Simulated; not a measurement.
# BeS, response to strain

Consider BeS in the zinc blende structure (space group F-43m, No. 216; a = 4.796 Å). Axes: x, y, z lie along the cube axes.

Strains are applied to the cell and any free atomic positions relax; under biaxial strain the out-of-plane vector relaxes too.

The values are results of LDA (plane waves to 420 eV, PAW, no spin-orbit coupling), not measurements.

Candidates:
(a) biaxial strain +1.25 %, plane normal [111], relaxed out of plane
(b) biaxial strain +0.42 %, plane normal [111], relaxed out of plane
(c) biaxial strain +0.83 %, plane normal [111], relaxed out of plane

Problem. Order them by out-of-plane strain, lowest first.

Solution. (a) biaxial strain +1.25 %, plane normal [111], relaxed out of plane (-0.50 %), (c) biaxial strain +0.83 %, plane normal [111], relaxed out of plane (-0.33 %), (b) biaxial strain +0.42 %, plane normal [111], relaxed out of plane (-0.18 %)

No phonon test of stability was made.

The program is a quantum-chemistry and plane-wave code.
